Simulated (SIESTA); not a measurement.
Band structure of CoGa (P1, 2 atoms in the cell).

```yaml
crystal:
  lattice:
    - [2.88000, 0.00000, 0.00000]
    - [0.00000, 2.88000, 0.00000]
    - [0.00000, 0.00000, 2.88000]
  atoms:
    - { symbol: Ga, position: [0.49682, 0.53231, 0.48832] }
    - { symbol: Co, position: [0.00318, 0.96769, 0.01168] }
```

Method of the run: GGA PBE, numerical atomic orbitals DZP, PseudoDojo PBE standard norm-conserving potentials (rewritten from UPF to PSML) in SIESTA.

Settings: XC.functional = GGA; XC.authors = PBE; potentials = PseudoDojo PBE standard; PAO.BasisSize = DZP; PAO.EnergyShift = 0.005 Ry; MeshCutoff = 350 Ry; kgrid.MonkhorstPack = 9 9 9; OccupationFunction = MP; OccupationMPOrder = 0; ElectronicTemperature = 1160.45 K; MaxSCFIterations = 150; SCF.Mixer.Method = Pulay; SCF.Mixer.Weight = 0.1; SCF.Mixer.History = 8.

The starting cell has typed, rounded lattice constants, without a prior relaxation at this level. Its atoms were displaced at random from the sites of space group no. 221. Spin polarisation is off. Values carry the incompleteness of an atom-centred basis.

Levels in eV from the Fermi level, bands 12 to 17:
| point | 12 | 13 | 14 | 15 | 16 | 17 |
|---|---|---|---|---|---|---|
| Γ | -2.52 | -0.73 | -0.71 | -0.71 | 5.24 | 5.27 |
| X | -2.28 | -1.73 | -1.71 | -0.72 | 0.13 | 10.42 |
| M | -3.27 | -2.27 | -1.19 | -1.13 | -0.25 | 2.22 |
| R | -4.12 | -0.22 | -0.20 | 0.69 | 3.52 | 3.55 |

Bands cross the Fermi level along this path, so the cell is metallic at this level.

Higher empty bands are left out: an atom-centred basis made for the valence describes them poorly.
